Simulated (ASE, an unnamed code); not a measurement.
Si2W, cell Si36W18, held well above this temperature first [in the CHGNet run: it was liquid; mean temperature 2686 K (target 2620 K); density 8.08 g/cm³, volume +22 % from the start crystal's; mean pressure 2.0 GPa against a target of 0], 2620 K. 6 frames were taken from MD with the machine-learned potential CHGNet 0.3.0 in ASE and computed both with the unnamed code with PBE and with the machine-learned potential CHGNet 0.3.0.

- plane-wave cutoff: 420 eV
- k-points: one point, (1/4, 1/4, 1/4)
- Fermi-Dirac width: 0.226 eV
- spin: not polarised; no spin-orbit coupling

The cell was prepared with CHGNet: melt: 800 steps of 1.5 fs, 3930 K, NVT (Langevin); cool: 300 steps of 1.5 fs, 3930 to 2794 K, NVT (Langevin); cool: 400 steps of 1.5 fs, 2794 to 2620 K, Langevin with a Berendsen-type barostat every 10 steps; settle: 800 steps of 1.5 fs, 2620 K, Langevin with a Berendsen-type barostat every 10 steps; hold: 300 steps, 2620 K, NVT (Langevin) at the mean cell. Atoms moved only 1.4 Å² (mean square) in the hot stage, so mixing may be incomplete. On the run's last frame a denser k-mesh moved the forces by 0.077 eV/Å rms, the static pressure by -0.05 GPa and the free energy by -1 meV/atom, which is about how far such values are converged.

### Question
Estimate the errors of the potential against DFT for these frames.

### Answer

```yaml
rms force component in DFT: 1.25 eV/Å
rms force difference, CHGNet less DFT: 0.586 eV/Å
relative_force_difference: 47 %
slope of CHGNet against DFT forces: 1.22
rms_difference_of_relative_energies: 15.1 meV/atom
spread of DFT energies over the frames: 22.3 meV/atom
static pressure, CHGNet less DFT: -2.89 GPa
force_difference_by_element: Si 0.474, W 0.762 eV/Å
```
Forces are off by 47 % of their rms size. The potential was trained on another code's PBE and PBE+U relaxation paths of database crystals (MPtrj), so part of the difference is that of settings: a denser k-mesh moves the DFT forces of one frame by 0.077 eV/Å rms and its pressure by -0.05 GPa.
